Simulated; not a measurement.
Effort and miss along a sweep of vacuum between outermost atoms (Å): the (001) slab of SiNi (cut from a parent of space group no. 62; 8 atoms in the cell)

Cell: a = 3.3213 Å, b = 5.1415 Å, c = 16.6527 Å, α = 90.00°, β = 90.00°, γ = 90.00°.

Method: PBE (plane waves, PAW).

Base settings: kpoints.mp_grid.grid = 10 7 1; hamiltonian.xc = pbe; hamiltonian.pseudopotentials = {kind: paw} (the program's default PAW files); scf.occupations.method = cold; scf.occupations.width = 0.272 eV.

Misses are taken against the tightest run, 28.0, which need not be fully converged itself. The energy is the free energy per atom.

The count of work is k-points × plane waves × bands × iterations; it is no time, and leaves out set-up, grids and terms that scale otherwise. Core times come from one kind of shared machine and are given to one figure; runs under 30 s give none.

The starting cell comes from a database of computed structures (which also holds hypothetical and non-ambient phases and stackings), without a prior relaxation at this level. The slab is cut from that crystal, and its faces are unrelaxed. Its atoms were displaced at random. Spin polarisation is off. In the base run, forces exceed 1 eV/Å.

The runs (vacuum between outermost atoms (Å)): 3.0 | 4.0 | 5.0 | 6.0 | 8.0 | 10.0 | 11.9 | 12.0 | 15.0 | 18.0 | 22.0 | 28.0.

### Question
Which is the coarsest setting among those run that, with all tighter ones, holds the energy within 1 meV/atom of the reference, and what does it save?

### Answer
5.0, off by 0.19 meV/atom; it needs 0.30 of the reference's count of work and about 0.2 of the reference's time.

### Question
Which is the coarsest setting among those run that, with all tighter ones, holds the energy within 0.5 meV/atom of the reference, and what does it save?

### Answer
8.0, off by 0.19 meV/atom; it needs 0.35 of the reference's count of work and about 0.2 of the reference's time. The coarser 5.0 also lies inside, but a setting between leaves the range again, so that is luck.

### Question
What does the step from 4.0 to 18.0 buy?

### Answer
It takes the miss in the energy from 12 to 0.00 meV/atom, for 2.4 times the count of work and roughly 3 times the time.

```
vacuum between outermost atoms (Å)  energy less reference (meV/atom)  largest difference in the force on any atom (eV/Å)  count of work / reference  core time / reference (rough)
----------------------------------  --------------------------------  --------------------------------------------------  -------------------------  -----------------------------
3.0                                                           -78.87                                               0.434                       0.22                              –
4.0                                                           -11.64                                               0.096                       0.27                            0.2
5.0                                                            -0.19                                               0.034                       0.30                            0.2
6.0                                                             0.75                                               0.010                       0.33                            0.2
8.0                                                             0.19                                               0.002                       0.35                            0.2
10.0                                                            0.02                                               0.000                       0.41                            0.3
11.9                                                            0.00                                               0.000                       0.46                            0.4
12.0                                                            0.00                                               0.000                       0.47                            0.4
15.0                                                            0.00                                               0.000                       0.55                            0.4
18.0                                                            0.00                                               0.000                       0.63                            0.5
22.0                                                            0.00                                               0.000                       0.82                            0.7
28.0                                                            0.00                                               0.000                        1.0                              1
```

Keys are those of the program.
